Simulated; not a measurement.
Base system: an 8-atom supercell of AlAs in the zinc blende structure (space group F-43m, No. 216; a = 5.678 Å) at its relaxed geometry.

Method: r2SCAN, PAW, cutoff 500 eV, no SOC.

Now apply this change: one H atom is added in an open site, starting 2.32 Å from the nearest host atom, atoms relaxed at fixed cell, starting from a slightly rattled geometry.

Question: What happens to the final site of the added atom and largest displacement of a host atom from its site in the perfect cell?

Answer: The final site of the added atom is 2 Al at 1.99 Å (bent); the largest displacement of a host atom from its site in the perfect cell comes out as 0.18 Å.

The magnetic state is the one reached from the starting moments; the real material's order can differ, and small cells can't hold many antiferromagnetic ones. In so small a cell the defect repeats every few ångströms: this is an ordered compound, not a dilute defect. The defect cell is spin-polarised and ends with 0.5 μB, a fractional moment that hangs on the mesh and smearing.
